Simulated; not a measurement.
Take P (space group Cmce, No. 64; a = 3.3227 Å, b = 10.1867 Å, c = 4.1593 Å; layered, stacked along the Cartesian y axis; relaxed with 0.1 eV smearing) as the base. Axes: x, y, z lie along a, b, c of the conventional cell.

Calculations: PBE-D3(BJ) (PAW, no spin-orbit coupling).

Before the change:

```
Property            Value
---------------  --------
Volume per atom  17.60 Å³
```

Perturbation: tensile biaxial strain of 1.93 % in the plane normal to [001], as in epitaxy on a mismatched substrate; the out-of-plane cell vector and the atoms relax.

**Question.** Estimate the effect on the volume per atom.

**Answer.** The volume per atom rises by 0.286 Å³ (17.60 Å³ → 17.88 Å³).

Stability against distortions was not tested.
